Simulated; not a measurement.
**BeTe with two functionals, Li interstitial (started 2.31 Å from the nearest host atom)**

The reference is an 8-atom supercell of BeTe in the zinc blende structure (space group F-43m, No. 216; a = 5.664 Å) at its relaxed geometry.

(Cell as relaxed with PBE.)

Levels (PAW): PBE (420 eV, spin-orbit coupling left out); r2SCAN (500 eV, scalar-relativistic without spin-orbit coupling).

Each level relaxes its own structure.

It is then changed as follows: a neutral Li interstitial (started 2.31 Å from the nearest host atom), atoms relaxed at fixed cell, starting from a slightly rattled geometry.

```csv
quantity,PBE,r2SCAN
final site of the added atom,4 Te at 2.53 Å (tetrahedral),___
largest displacement of a host atom from its site in the perfect cell,0.08 Å,___
pressure,3.1 GPa,___
```

Task: Given the PBE results, estimate those of r2SCAN.

Result: 
- final site of the added atom, r2SCAN: 4 Te at 2.52 Å (tetrahedral)
- largest displacement of a host atom from its site in the perfect cell, r2SCAN: 0.08 Å
- pressure, r2SCAN: 3.3 GPa

They agree on the final site of the added atom (tetrahedral, among four Te), with nearly equal distances; PBE's pressure lies 0.2 GPa below r2SCAN's; the two agree on the largest displacement of a host atom from its site in the perfect cell. Neither level is exact; r2SCAN is the comparison here, not a measurement.

In so small a cell the defect repeats every few ångströms: this is an ordered compound, not a dilute defect. The mesh was chosen for an insulator and is coarse for the gapless case. Seeded moments were not kept for Li interstitial (started 2.31 Å from the nearest host atom).
